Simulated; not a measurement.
## NaOH: pressure series

The reference is NaOH (space group P2_1/m, No. 11; a = 3.405 Å, b = 3.371 Å, c = 5.698 Å, α = γ = 90.00°, β = 107.23°; layered, stacked along the Cartesian z axis).

Cell and atoms are relaxed at each pressure.

Calculations: PBEsol (PAW; 420 eV plane waves; no spin-orbit coupling).

Notes on the quantities. enthalpy: H = E + PV relative to the base's energy.

| variant | band gap | width of the top valence band | volume per atom | enthalpy |
|---|---|---|---|---|
| base | 2.99 eV | 1.04 eV | 10.41 Å³ | – |
| pressure −1 GPa | 2.82 eV | 0.97 eV | 10.95 Å³ | -0.07 eV/atom |
| pressure 0.9 GPa | 3.10 eV | 1.08 eV | 10.10 Å³ | +0.06 eV/atom |
| pressure 2.1 GPa | 3.53 eV | 1.08 eV | 9.44 Å³ | +0.13 eV/atom |
| pressure 4.5 GPa | 3.77 eV | 1.06 eV | 8.98 Å³ | +0.27 eV/atom |
| pressure 9 GPa | 4.12 eV | 1.10 eV | 8.38 Å³ | +0.51 eV/atom |
| pressure 15 GPa | 4.52 eV | 1.11 eV | 7.82 Å³ | +0.81 eV/atom |

From pressure 15 GPa on, the axis ratios lie over 15 % from the base's, so the cell there is far from its starting form. Load acts through the strain it causes; cell and atoms are relaxed under it. Stability against distortions was not tested. No other phases were tried under pressure. No dispersion term is included in the PBEsol runs.
